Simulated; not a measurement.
Chalcopyrite LiInTe2 was calculated with r²SCAN (PAW).

Run with plane-wave cutoff 560 eV, 8×8×8 k mesh, Fermi–Dirac smearing 0.01 eV, scalar-relativistic PAW data made under PBE.

Shape and atoms are relaxed at each volume.

Pressure at four volumes; x = ln(V/33.384 Å³). One pressure is withheld.

```
V (Å³/atom)        x  P (GPa)
-----------  -------  -------
32.048       -0.0408        ?
32.716       -0.0202    0.549
33.384        0.0000    0.000
34.719        0.0392   -0.931
```

Q: Pass a parabola P(x) through the three rows shown, estimate the bulk modulus and its pressure derivative near zero pressure, and predict the withheld pressure.

A: Slopes between the rows: (0.000 − (0.549))/(0.0000 − (-0.0202)) = -27.18 and (-0.931 − (0.000))/(0.0392 − (0.0000)) = -23.75 GPa. Their difference over the span 0.0594 is c = 3.43/0.0594 = 57.7 GPa, so P(x) = 0.549 + (-27.18)(x − (-0.0202)) + 57.7 (x − (-0.0202))(x − (0.0000)). At the middle row B = −dP/dx = −[-27.18 + 57.7 × 0.0202] = 26.0 GPa, and B′ = dB/dP = 2c/B = 4.4. At x = -0.0408 the parabola gives 1.157 GPa; the run gives 1.163 GPa. The Birch–Murnaghan fit to the energies at all volumes has B0 = 25.9 GPa and B′ = 4.6.

Spin–orbit coupling is not included.
